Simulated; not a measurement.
Where the default PAW files enter, the runs use the earlier of the program's two default sets.

Data:

```yaml
crystal:
  lattice:
    - [4.80503, 0.00000, 0.00000]
    - [2.40252, 4.58684, 0.00000]
    - [2.40252, 1.25840, 3.96644]
  atoms:
    - { symbol: Al, position: [0.14790, 0.55630, 0.14790] }
    - { symbol: Al, position: [0.85210, 0.44370, 0.85210] }
    - { symbol: Al, position: [0.35210, 0.94370, 0.35210] }
    - { symbol: Al, position: [0.64790, 0.05630, 0.64790] }
    - { symbol: O, position: [0.25000, 0.25000, 0.94386] }
    - { symbol: O, position: [0.75000, 0.75000, 0.05614] }
    - { symbol: O, position: [0.55614, 0.25000, 0.25000] }
    - { symbol: O, position: [0.44386, 0.75000, 0.75000] }
    - { symbol: O, position: [0.94386, 0.25000, 0.55614] }
    - { symbol: O, position: [0.05614, 0.75000, 0.44386] }
```

Space group of this cell: R-3c, corundum. The cell is taken as given; by r2SCAN its mean pressure is -7.1 GPa.

The current runs along the normal of the first two printed vectors, the (101) plane. All runs by the program, plane waves and PAW, without spin-orbit coupling; the base is r2SCAN.

```csv
run,mean pressure (GPa),gap (eV),mid-gap κ (1/Å)
base,-7.1,6.76,0.398
all lengths scaled by 0.98,8.6,7.55,0.428
all lengths scaled by 1.02,-19.1,6.02,0.369
lda in place of r2scan,-11.6,5.82,0.368
"lengths across the current scaled by 0.98, ions clamped",2.9,7.22,0.415
"lengths across the current scaled by 1.02, ions clamped",-15.3,6.23,0.380
"lengths along the current scaled by 0.97, ions clamped",0.6,?,?
"lengths along the current scaled by 1.03, ions clamped",-13.4,?,0.380
pbesol in place of r2scan,-4.9,?,?
```

Fill in the missing entries.


- lengths along the current scaled by 0.97, ions clamped, gap (eV): 7.08
- lengths along the current scaled by 0.97, ions clamped, mid-gap κ (1/Å): 0.416
- lengths along the current scaled by 1.03, ions clamped, gap (eV): 6.30
- pbesol in place of r2scan, gap (eV): 5.78
- pbesol in place of r2scan, mid-gap κ (1/Å): 0.363
